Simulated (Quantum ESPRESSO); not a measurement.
Worked example: self-consistent single point of SiC (P6_3mc, 4 atoms in the cell) in Quantum ESPRESSO.

Method of the run: PBEsol, GBRV 1.5 ultrasoft (PBESOL) pseudopotentials (plane waves; Quantum ESPRESSO).

```
CELL_PARAMETERS angstrom
      3.07351     0.00000     0.00000
     -1.53676     2.66174     0.00000
      0.00000     0.00000     5.04525
ATOMIC_POSITIONS crystal
  Si 0.33333 0.66667 0.49960
  Si 0.66667 0.33333 0.99960
  C  0.33333 0.66667 0.87540
  C  0.66667 0.33333 0.37540
```

Reference input (self-consistent single point, DFT, PBE, plane waves, GBRV 1.5 ultrasoft (PBE) pseudopotentials): ecutwfc = 40 Ry; ecutrho = 200 Ry; occupations = smearing; smearing = fermi-dirac; degauss = 0.00147 Ry; potentials = {Si: si_pbe_v1.uspp.F.UPF, C: c_pbe_v1.2.uspp.F.UPF}; K_POINTS = automatic 6 6 4 0 0 0; conv_thr = 1e-11 Ry. This run's input differs from it in these lines:

```diff
@@ -24,4 +24,4 @@
 ATOMIC_SPECIES
-Si    28.0850  si_pbe_v1.uspp.F.UPF
-C     12.0110  c_pbe_v1.2.uspp.F.UPF
+Si    28.0850  si_pbesol_v1.uspp.F.UPF
+C     12.0110  c_pbesol_v1.2.uspp.F.UPF
 ATOMIC_POSITIONS crystal
```

Log, with long lists cut:

```
     Self-consistent Calculation

     iteration #  1     ecut=    40.00 Ry     beta= 0.70

     total energy              =     -41.84418596 Ry
     estimated scf accuracy    <       0.84854987 Ry

     iteration #  2     ecut=    40.00 Ry     beta= 0.70

     total energy              =     -42.10157716 Ry
     estimated scf accuracy    <       0.28866958 Ry

     iteration #  3     ecut=    40.00 Ry     beta= 0.70

     total energy              =     -42.14406649 Ry
     estimated scf accuracy    <       0.00355975 Ry

   [... 5 blocks of this kind left out ...]

     iteration #  9     ecut=    40.00 Ry     beta= 0.70

     total energy              =     -42.14591969 Ry
     estimated scf accuracy    <          1.2E-09 Ry

     iteration # 10     ecut=    40.00 Ry     beta= 0.70
     End of self-consistent calculation

     the Fermi energy is    10.8183 ev

!    total energy              =     -42.14591969 Ry
     estimated scf accuracy    <          5.1E-12 Ry
     smearing contrib. (-TS)   =       0.00000000 Ry
     internal energy E=F+TS    =     -42.14591969 Ry

     convergence has been achieved in  10 iterations

     Forces acting on atoms (cartesian axes, Ry/au):

     atom    1 type  1   force =     0.00000000    0.00000000   -0.00018810
     atom    2 type  1   force =     0.00000000    0.00000000   -0.00018810
     atom    3 type  2   force =     0.00000000    0.00000000    0.00018810
     atom    4 type  2   force =    -0.00000000   -0.00000000    0.00018810

     Total force =     0.000376     Total SCF correction =     0.000000

          total   stress  (Ry/bohr**3)                   (kbar)     P=        3.58
   0.00003205   0.00000000   0.00000000            4.71        0.00        0.00
   0.00000000   0.00003205   0.00000000            0.00        4.71        0.00
  -0.00000000  -0.00000000   0.00000895           -0.00       -0.00        1.32

   JOB DONE.
```

The run converged in 10 iterations. Against the reference run the pressure goes from 3.63 to 0.36 GPa, the largest force stays at 0.005 eV/Å and the gap on the mesh goes from 2.276 to 2.114 eV.

The starting cell comes from a database of computed structures (which also holds hypothetical and non-ambient phases and stackings), without a prior relaxation at this level.
